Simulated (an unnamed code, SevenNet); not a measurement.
For WO₃ (P6/mmm, No. 191, 12 atoms in the cell; start COD 1004057; the formula has other measured phases), the machine-learned potential SevenNet-l3i5 (trained on PBE and PBE+U data) gives:

```
Quantity               Value
-------------------  -------
lattice parameter a  7.506 Å
lattice parameter c  3.861 Å
```

Q: What does PBEsol (unnamed code, plane waves, PAW) give for the same quantities?

A: 
- lattice constant a: 7.390 Å (falls by 1.5 %)
- lattice parameter c: 3.800 Å (falls by 1.6 %)

Changes are worked out from the printed values.

Unless a cell is named, each level is at its own relaxed cell (SevenNet-l3i5 15.70, PBEsol 14.97 Å³/atom).

Levels without +SOC leave out spin–orbit coupling, which shifts energies and cells of such heavy elements.

Caveats: both relaxed cells keep the start's P6/mmm symmetry, so either can be a saddle point above a distorted one. The unnamed code's density-functional and Hartree–Fock values are scalar-relativistic unless marked +SOC, with PAW data made under PBE.
